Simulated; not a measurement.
**EuO: pressure series**

Base system: EuO in the rock salt structure (space group Fm-3m, No. 225; a = 5.062 Å; ferromagnetic).

Cell and atoms are relaxed at each pressure.

Level of theory: PBE, PAW, 420 eV (spin-orbit coupling left out).

Notes on the quantities. enthalpy: H = E + PV relative to the base's energy.

```json
[
 {"change": "base", "shortest interatomic distance": "2.531 Å", "enthalpy": "–"},
 {"change": "pressure −2 GPa", "shortest interatomic distance": "2.549 Å", "enthalpy": "-0.20 eV/atom"},
 {"change": "pressure −1 GPa", "shortest interatomic distance": "___", "enthalpy": "-0.10 eV/atom"},
 {"change": "pressure 0.3 GPa", "shortest interatomic distance": "2.528 Å", "enthalpy": "+0.03 eV/atom"},
 {"change": "pressure 0.7 GPa", "shortest interatomic distance": "2.525 Å", "enthalpy": "+0.07 eV/atom"},
 {"change": "pressure 1.5 GPa", "shortest interatomic distance": "___", "enthalpy": "+0.15 eV/atom"},
 {"change": "pressure 3 GPa", "shortest interatomic distance": "___", "enthalpy": "+0.30 eV/atom"},
 {"change": "pressure 5 GPa", "shortest interatomic distance": "2.492 Å", "enthalpy": "+0.49 eV/atom"},
 {"change": "pressure 7.5 GPa", "shortest interatomic distance": "2.475 Å", "enthalpy": "+0.73 eV/atom"},
 {"change": "pressure 10 GPa", "shortest interatomic distance": "___", "enthalpy": "+0.97 eV/atom"}
]
```

### Question
Complete the table.

### Answer

- pressure −1 GPa, shortest interatomic distance: 2.540 Å
- pressure 1.5 GPa, shortest interatomic distance: 2.518 Å
- pressure 3 GPa, shortest interatomic distance: 2.506 Å
- pressure 10 GPa, shortest interatomic distance: 2.460 Å

The magnetic state is the ferromagnetic one reached from the starting moments, which is also the real material's order at low temperature. The state of the 4f shell was not checked for lower solutions. Load acts through the strain it causes; cell and atoms are relaxed under it. Whether these cells are dynamically stable was not tested. No other phases were tried under pressure. No Hubbard U is applied, and PBE makes the base a metal, with 4f levels close to the Fermi level; real EuO is a semiconductor, so the distances belong to a wrong electronic state.
